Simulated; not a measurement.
## TiB2: point defects

Start from a 12-atom supercell of TiB2 (space group P6/mmm, No. 191; a = 3.0173 Å, c = 3.1849 Å) at its relaxed geometry.

One neutral defect a cell, atoms relaxed at fixed cell.

The values are results of DFT with PBEsol, PAW potentials and a 420 eV plane-wave cutoff, spin-orbit coupling left out, earlier PAW set, not measurements.

| variant | pressure | largest displacement of a host atom from its site in the perfect cell |
|---|---|---|
| perfect supercell | 0.0 GPa | – |
| Co on a B site | 23.7 GPa | 0.11 Å |
| C on a B site, symmetric start (arrangement B) | -5.7 GPa | 0.03 Å |
| C on a B site (arrangement A) | -5.7 GPa | 0.03 Å |
| Ga on a B site | 29.7 GPa | 0.15 Å |

Other magnetic orders, which the real material may have, were not ruled out. In so small a cell the defect repeats every few ångströms: this is an ordered compound, not a dilute defect. The mesh was chosen for an insulator and is coarse for the gapless case. Defects with a symmetric start kept the site's symmetry and may sit on a saddle; the others started slightly shaken. Seeded moments were not kept for Co on a B site. Spin-polarised in the final run: Co on a B site; the other runs are not.
